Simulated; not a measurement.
**LiCl: energy against strain**

LiCl (rock salt, Fm-3m, 17.078 Å³/atom at rest) under an equal strain ε in the (111) plane with the normal axis free, as in a coherent film. PBE in a plane-wave DFT program (PAW, default set), 420 eV, 11×11×11 Γ-centred mesh, Fermi-Dirac smearing 0.05 eV; ions are relaxed within the symmetry of each cell.

Here s stands for strain and y for E less E0.

| strain (%) | E less E0 (meV/atom) |
|---|---|
| -1.25 | 1.26 |
| -0.83 | 0.55 |
| -0.42 | 0.14 |
| 0.00 | 0.00 |
| 0.42 | 0.14 |
| 0.83 | 0.52 |
| 1.25 | 1.18 |
| 2.50 | ? |

Taking a parabola for y over the 7 complete rows: Least squares gives y = 0.000 - 0.0257·s + 0.7799·s². Residuals (row less fit): 0.009, -0.009, -0.008, 0.000, 0.013, 0.004, -0.006; standard error 0.011 (degrees of freedom: 4). Twice the quadratic coefficient over the volume, 2 × 0.7799 meV × 10⁴ × 0.1602 / 17.078 Å³, is twice the biaxial elastic modulus of this plane = 146 ± 1.3 GPa.

Predict the withheld y at s = 2.50 from the fit, and compare with the calculation.

y = 0.000 - 0.0257 × 2.50 + 0.7799 × 2.50² = 4.810 meV/atom. The calculation gives 4.57 meV/atom, 0.240 meV/atom below the prediction (5.3 % of the calculated value). The row lies outside the fitted rows, so this is an extrapolation. From the scatter of the fitted rows alone, a prediction at this place has a standard error of 0.041 meV/atom, so the miss is 5.9 times that.

One order more, fitted to all 13 runs of the series, follows each within 0.01, so the miss is the next term of a smooth law. Rows are the converged runs of the series near zero and its far end; series whose fitted rows scatter by over a few per cent of the range, as at a crossing or softening among them, aren't shown in this form. Most that stay on the fit to the last digits aren't either.
